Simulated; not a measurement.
Start of a relaxation of (In,Ga)2O3 alloy cell Ga3In5O12 (bixbyite start), prepared with a machine-learned potential:

```
CELL_PARAMETERS angstrom
      9.96566     0.00464    -0.00204
      0.00464     9.96352     0.00210
     -0.00204     0.00210     9.96329
ATOMIC_POSITIONS crystal
  In 0.74537 0.25508 0.24663
  In 0.26009 0.75364 0.75087
  In 0.25143 0.23921 0.24682
  Ga 0.74346 0.75307 0.75535
  In 0.25318 0.75235 0.23936
  In 0.74313 0.25443 0.76031
  Ga 0.25725 0.24167 0.75756
  In 0.74422 0.75353 0.24036
  In 0.99697 0.24791 0.47380
  Ga 0.50688 0.75850 0.97121
  In 0.02388 0.50236 0.24750
  Ga 0.53230 0.00022 0.76014
  In 0.47386 0.49735 0.75899
  Ga 0.96780 0.00400 0.24556
  In 0.25581 0.02969 0.50147
  Ga 0.73749 0.53495 0.99821
  Ga 0.74399 0.47609 0.49717
  Ga 0.26074 0.97272 0.99690
  In 0.99467 0.76068 0.02518
  In 0.49979 0.24861 0.53166
  In 0.03269 0.99988 0.75358
  Ga 0.53041 0.49619 0.24179
  In 0.25675 0.46522 0.00019
  In 0.74859 0.96806 0.50352
  Ga 0.47232 0.99733 0.24049
  In 0.96356 0.50206 0.75341
  Ga 0.74059 0.02874 0.00298
  In 0.25327 0.52501 0.49905
  Ga 0.49966 0.24281 0.03231
  In 0.99181 0.74465 0.52999
  In 0.50512 0.74753 0.46557
  In 0.00215 0.24467 0.96956
  O  0.36409 0.62800 0.90345
  O  0.84292 0.11919 0.38810
  O  0.11008 0.34716 0.12070
  O  0.60559 0.84659 0.63576
  O  0.89323 0.14815 0.12683
  O  0.39380 0.64717 0.61760
  O  0.60127 0.14568 0.89042
  O  0.11215 0.65279 0.37753
  O  0.39580 0.33106 0.88577
  O  0.89864 0.85587 0.36854
  O  0.11109 0.10013 0.34561
  O  0.62818 0.61777 0.85060
  O  0.86993 0.40383 0.35856
  O  0.39262 0.89907 0.85396
  O  0.34037 0.36955 0.62327
  O  0.84109 0.89628 0.10707
  O  0.11938 0.16085 0.62971
  O  0.59580 0.64781 0.11155
  O  0.39411 0.37979 0.15349
  O  0.87376 0.88100 0.66367
  O  0.60089 0.35963 0.37439
  O  0.12775 0.85369 0.88735
  O  0.88191 0.34731 0.62187
  O  0.40320 0.85529 0.11196
  O  0.40397 0.13856 0.37146
  O  0.88125 0.67016 0.87062
  O  0.61500 0.10341 0.14661
  O  0.11888 0.60968 0.65620
  O  0.38905 0.59839 0.33343
  O  0.87143 0.10104 0.86127
  O  0.61354 0.89890 0.34136
  O  0.12652 0.37987 0.84047
  O  0.15332 0.37435 0.38932
  O  0.65286 0.88222 0.89863
  O  0.15091 0.87909 0.60692
  O  0.64624 0.38590 0.09680
  O  0.11903 0.90942 0.14632
  O  0.62320 0.40140 0.64102
  O  0.86681 0.60351 0.13466
  O  0.38510 0.10466 0.66775
  O  0.35564 0.11213 0.10015
  O  0.82629 0.61792 0.60678
  O  0.35109 0.87962 0.38092
  O  0.83985 0.39330 0.90258
  O  0.17001 0.11624 0.89259
  O  0.65771 0.61332 0.38300
  O  0.14771 0.62141 0.10192
  O  0.64772 0.11360 0.62395
```

Calculation: PBE (plane waves to 420 eV, PAW). No spin–orbit coupling. Its k-point mesh 2×2×2 shifted by 0.5, 0.5, 0.5, Fermi–Dirac width 0.01 eV.

Held fixed: nothing of the cell; free forces relaxed under 0.03 eV/Å.

**Question.** What does it relax into, and how much energy is released?

**Answer.** The energy falls by 0.151 eV, and the end has space group P1.

```
CELL_PARAMETERS angstrom
      9.96868     0.04864    -0.03101
      0.04863     9.95792     0.01974
     -0.03100     0.01974     9.96407
ATOMIC_POSITIONS crystal
  In 0.74397 0.25431 0.24876
  In 0.25912 0.75074 0.75129
  In 0.25125 0.23995 0.24888
  Ga 0.74616 0.75472 0.75259
  In 0.25110 0.75191 0.23965
  In 0.74515 0.25419 0.76011
  Ga 0.25686 0.24198 0.75759
  In 0.74354 0.75407 0.23952
  In 0.99699 0.24919 0.47161
  Ga 0.50572 0.75705 0.96545
  In 0.02570 0.50207 0.24695
  Ga 0.53676 0.99864 0.75914
  In 0.47308 0.49753 0.75769
  Ga 0.96495 0.00379 0.24694
  In 0.25500 0.03036 0.50197
  Ga 0.73838 0.53814 0.99990
  Ga 0.74561 0.47300 0.49765
  Ga 0.26064 0.96901 0.99761
  In 0.99439 0.76174 0.02671
  In 0.49972 0.24798 0.53592
  In 0.03648 0.99988 0.75384
  Ga 0.53341 0.49473 0.24429
  In 0.25626 0.46257 0.00036
  In 0.74671 0.96629 0.50197
  Ga 0.46715 0.99759 0.24203
  In 0.96069 0.50274 0.75203
  Ga 0.74287 0.03364 0.00149
  In 0.25175 0.52649 0.49932
  Ga 0.49797 0.24177 0.03635
  In 0.99371 0.74702 0.53136
  In 0.50415 0.74475 0.46192
  In 0.00228 0.24570 0.96943
  O  0.36135 0.62243 0.90057
  O  0.84227 0.11811 0.38981
  O  0.11086 0.34540 0.11983
  O  0.60829 0.84241 0.62921
  O  0.88860 0.14973 0.12443
  O  0.39286 0.64797 0.61476
  O  0.60724 0.15078 0.89609
  O  0.11081 0.65394 0.37804
  O  0.39547 0.32900 0.88754
  O  0.89470 0.85398 0.36942
  O  0.10848 0.10091 0.34501
  O  0.62677 0.62127 0.84931
  O  0.87161 0.40298 0.35635
  O  0.39850 0.89262 0.84967
  O  0.33933 0.37033 0.62474
  O  0.83857 0.89823 0.10670
  O  0.12037 0.16082 0.62819
  O  0.59787 0.65459 0.10799
  O  0.39651 0.37734 0.15549
  O  0.87698 0.88386 0.66208
  O  0.60273 0.35621 0.37993
  O  0.13049 0.85224 0.88991
  O  0.88129 0.34720 0.62002
  O  0.39603 0.85216 0.10677
  O  0.40068 0.14086 0.37721
  O  0.88319 0.67238 0.86959
  O  0.60925 0.10780 0.15097
  O  0.11716 0.60884 0.65688
  O  0.38966 0.59704 0.33233
  O  0.87742 0.10420 0.85845
  O  0.61023 0.89743 0.33874
  O  0.12435 0.37914 0.83958
  O  0.15427 0.37547 0.38962
  O  0.65832 0.88842 0.89057
  O  0.15405 0.87958 0.60816
  O  0.64820 0.39320 0.10330
  O  0.11328 0.90756 0.14954
  O  0.62278 0.39963 0.64458
  O  0.86933 0.60704 0.13479
  O  0.38681 0.10428 0.67110
  O  0.35149 0.10784 0.10536
  O  0.82653 0.61816 0.60424
  O  0.34955 0.88144 0.37815
  O  0.83905 0.39606 0.90262
  O  0.17271 0.11511 0.89332
  O  0.65774 0.60942 0.37959
  O  0.14918 0.62013 0.10199
  O  0.64927 0.11090 0.62719
```
